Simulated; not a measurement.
# LiH: response to strain

Base system: LiH in the rock salt structure (space group Fm-3m, No. 225; a = 4.0071 Å). Axes: x, y, z lie along the cube axes.

Strains are applied to the cell and any free atomic positions relax; under biaxial strain the out-of-plane vector relaxes too; under stress the whole cell relaxes.

Levels (PAW): PBE (420 eV, spin-orbit coupling left out); r2SCAN (500 eV, scalar-relativistic without spin-orbit coupling).

The base cell above is that of PBE; each level relaxes its own structures.

```json
[
 {"case": "biaxial strain +1.80 %, plane normal [001], relaxed out of plane", "band gap, PBE": "2.79 eV", "band gap, r2SCAN": "3.42 eV"},
 {"case": "biaxial strain +1.90 %, plane normal [001], relaxed out of plane", "band gap, PBE": "2.78 eV", "band gap, r2SCAN": "3.41 eV"},
 {"case": "isotropic strain +1.76 %", "band gap, PBE": "3.02 eV", "band gap, r2SCAN": "?"},
 {"case": "isotropic strain +3.85 %", "band gap, PBE": "3.06 eV", "band gap, r2SCAN": "3.69 eV"},
 {"case": "uniaxial strain ε_yy = −2.18 %", "band gap, PBE": "2.76 eV", "band gap, r2SCAN": "3.40 eV"},
 {"case": "uniaxial strain ε_yy = −0.84 %", "band gap, PBE": "2.90 eV", "band gap, r2SCAN": "?"},
 {"case": "strain tensor (xx, yy, zz, yz, xz, xy) = (+2.77, −1.25, −0.80, −1.21, +0.46, −1.02) %", "band gap, PBE": "2.55 eV", "band gap, r2SCAN": "?"},
 {"case": "uniaxial stress, 5 GPa compression along x", "band gap, PBE": "2.39 eV", "band gap, r2SCAN": "?"},
 {"case": "strain tensor (xx, yy, zz, yz, xz, xy) = (+0.40, +0.56, −0.01, +0.59, +0.70, +1.82) %", "band gap, PBE": "2.94 eV", "band gap, r2SCAN": "?"},
 {"case": "strain tensor (xx, yy, zz, yz, xz, xy) = (+1.62, −0.14, +0.94, −1.84, −0.19, −0.78) %", "band gap, PBE": "2.82 eV", "band gap, r2SCAN": "3.45 eV"},
 {"case": "strain tensor (xx, yy, zz, yz, xz, xy) = (−1.61, −1.77, +1.41, +0.62, +0.06, −0.91) %", "band gap, PBE": "2.60 eV", "band gap, r2SCAN": "3.24 eV"}
]
```

Task: Complete the table.

Result: 
- isotropic strain +1.76 %, band gap, r2SCAN: 3.66 eV
- uniaxial strain ε_yy = −0.84 %, band gap, r2SCAN: 3.54 eV
- strain tensor (xx, yy, zz, yz, xz, xy) = (+2.77, −1.25, −0.80, −1.21, +0.46, −1.02) %, band gap, r2SCAN: 3.18 eV
- uniaxial stress, 5 GPa compression along x, band gap, r2SCAN: 3.03 eV
- strain tensor (xx, yy, zz, yz, xz, xy) = (+0.40, +0.56, −0.01, +0.59, +0.70, +1.82) %, band gap, r2SCAN: 3.58 eV

PBE lies below r2SCAN in every row, by 0.63 eV to 0.64 eV. They put the cases in the same order.

Beyond what the load breaks, stability against distortions was not tested.
